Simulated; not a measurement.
## One structure in several materials: (110) film, 12 layers, bare

Method: PBE (plane waves to 420 eV, PAW).

Model cells with vacuum, each cut from its own PBE crystal and relaxed in the symmetry of the start; in-plane lattice held, smallest surface cell. Spin was allowed only where a name says so.

Spin-orbit coupling is left out.

```tsv
material	gap (eV)
LiH (rock salt)	2.98
LiF (rock salt)	___
LiCl (rock salt)	5.20
MgO (rock salt)	___
```

**Question.** Some entries are withheld; supply them.

**Answer.** 
- LiF (rock salt), gap (eV): 6.14
- MgO (rock salt), gap (eV): 2.14
